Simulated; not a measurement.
Base system: CaAlSiH (space group P3m1, No. 156; a = 4.126 Å, c = 4.731 Å; a cell from a computed database, its experimental status unchecked).

Perturbation: hydrostatic tension (pressure −2 GPa).

Levels (PAW): r2SCAN (500 eV, no spin-orbit coupling); HSE06 (420 eV, without spin-orbit coupling).

The geometry is relaxed with r2SCAN.

```
Property          Result
---------------  -------
r2SCAN band gap  0.70 eV
```

With HSE06 at the same geometry, the band gap rises by 0.26 eV (0.70 eV → 0.96 eV).

Single points use the geometry relaxed with r2SCAN. Their cutoffs differ, which shifts pressures a little. The hybrid gap comes from the SCF mesh plus the semilocal run's edge points and a few special points and is an upper bound. Load acts through the strain it causes; cell and atoms are relaxed under it. Whether these cells are dynamically stable was not tested.
